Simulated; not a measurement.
# How far PBE and r2SCAN part for SiO2, pressure 30 GPa

Take SiO2 (space group P6_222, No. 180; a = 5.105 Å, c = 5.585 Å) as the base.

(Cell as relaxed with PBE. This is beta-quartz, the high-temperature form. All relaxations, also under pressure, keep its symmetry, so the tetrahedra can't tilt into the alpha-quartz form that is stable at low temperature.)

Levels (PAW): PBE (420 eV, spin-orbit coupling left out); r2SCAN (500 eV, no spin-orbit coupling).

Each level relaxes its own structure.

```tsv
base	PBE	r2SCAN
volume per atom	14.01 Å³	13.65 Å³
lattice parameter a	5.105 Å	5.059 Å
band gap	5.55 eV	6.30 eV
```

One thing is altered: cell and atoms relaxed at a pressure of 30 GPa.

```csv
quantity,PBE,r2SCAN
lattice parameter a,4.552 Å,4.545 Å
c/a ratio,1.257,1.247
```

PBE's lattice parameter a lies 0.007 Å above r2SCAN's (0.2 %); PBE's c/a ratio lies 0.010 above r2SCAN's. Neither level is exact; r2SCAN is the comparison here, not a measurement.

Load acts through the strain it causes; cell and atoms are relaxed under it. Whether these cells are dynamically stable was not tested. Competing high-pressure phases were not computed.
